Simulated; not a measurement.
Defect: Al vacancy in Al2Au (Fm-3m), neutral cell. These are PBE, PAW (plane waves to 420 eV) values and carry that method's errors.

Settings: 48 host sites, the relaxed PBE lattice, a 2×2×3 k-point mesh shifted by half a step, smearing 0.10 eV, spin-restricted, no image-charge correction. No zero-point or tunnelling terms. Spin-orbit coupling is left out. Forms of the defect that were not tried may lie lower.

Barriers: single points on a 3×3×5 k-point mesh shifted by half a step at the bands' geometries.

Relaxed starting cell (atoms counted from 1):

```xyz
47
Lattice="12.1220 0.0000 0.0000 0.0000 12.1220 0.0000 0.0000 0.0000 6.0610" Properties=species:S:1:pos:R:3 pbc="T T T"
Al     1.5083    10.6051     4.5496
Al     7.5690     4.5445     4.5494
Al     7.5696    10.6057     4.5502
Al     1.5076     1.5657     4.5497
Al     1.5087     7.5215     4.5496
Al     7.5693     1.5213     4.5499
Al     7.5690     7.5677     4.5496
Au    -0.0046     0.0009     0.0099
Au    -0.0143     6.0675     0.0112
Au     6.0481     0.0054     0.0014
Au     6.0503     6.0571     0.0087
Al     1.5079     1.5411     1.5191
Al     1.5087     7.5471     1.5190
Al     7.5697     1.5088     1.5193
Al     7.5690     7.5799     1.5191
Al     1.5081     4.5439     1.5191
Al     1.5080    10.6047     1.5194
Al     7.5687     4.5447     1.5188
Al     7.5699    10.6055     1.5192
Au    -0.0151     3.0209     3.0268
Au    -0.0041     9.0865     3.0292
Au     6.0512     3.0319     3.0284
Au     6.0483     9.0844     3.0371
Al     4.5104     4.5441     1.5185
Al     4.5442    10.6055     1.5188
Al    10.6280     4.5447     1.5192
Al    10.5945    10.6048     1.5199
Al     4.5453     1.5071     1.5307
Al     4.5457     7.5824     1.5073
Al    10.5926     1.5070     1.5072
Al    10.5934     7.5811     1.5315
Au     3.0208     0.0013     3.0287
Au     3.0314     6.0670     3.0266
Au     9.0911     0.0051     3.0377
Au     9.0870     6.0568     3.0289
Al     4.5301     1.5229     4.5422
Al     4.5292     7.5663     4.5558
Al    10.6087     1.5230     4.5571
Al    10.6086     7.5657     4.5431
Al     4.4851     4.5441     4.5492
Al     4.5320    10.6057     4.5496
Al    10.6531     4.5445     4.5495
Al    10.6072    10.6049     4.5498
Au     3.0307     3.0206     0.0107
Au     3.0209     9.0877     0.0092
Au     9.0875     3.0324     0.0097
Au     9.0910     9.0834     0.0013
```

End state 1 differs by these moves (Å; atoms that move under 0.08 Å are left out):

```
atom  element    Δx    Δy    Δz
----  -------  ----  ----  ----
4          Al  0.00  2.93  0.00
```

Q: What is the computed forward and backward barriers to end state 1 (PBE, PAW)?

A: forward 0.96 eV, backward 0.96 eV; at the saddle point atom 4 has neighbours 2 Au at 2.40 Å. The saddle point's order was not checked, and it lies on a symmetry element of the cell, where a band can be held.

End state 2 differs by these moves (Å; atoms that move under 0.08 Å are left out):

| atom | element | Δx | Δy | Δz |
|---|---|---|---|---|
| 5 | Al | -0.07 | -0.05 | 0.06 |
| 9 | Au | 1.16 | -1.16 | -1.13 |
| 13 | Al | -0.12 | -0.07 | -0.09 |
| 16 | Al | -0.05 | 0.05 | -0.07 |
| 26 | Al | 0.07 | 0.11 | -0.10 |
| 31 | Al | 0.09 | -0.09 | -0.10 |
| 39 | Al | 0.07 | -0.07 | 0.10 |
| 42 | Al | 0.05 | 0.07 | 0.06 |

Q: Give the forward and backward barriers to end state 2 at the level PBE, PAW.

A: forward 0.94 eV, backward 0.020 eV; at the saddle point atom 9 has neighbours 2 Al at 2.59, Al at 2.59, 2 Al at 3.21, Al at 3.28; Au at 3.12, 2 Au at 3.14 Å. The saddle point's order was not checked, and it lies on a symmetry element of the cell, where a band can be held.
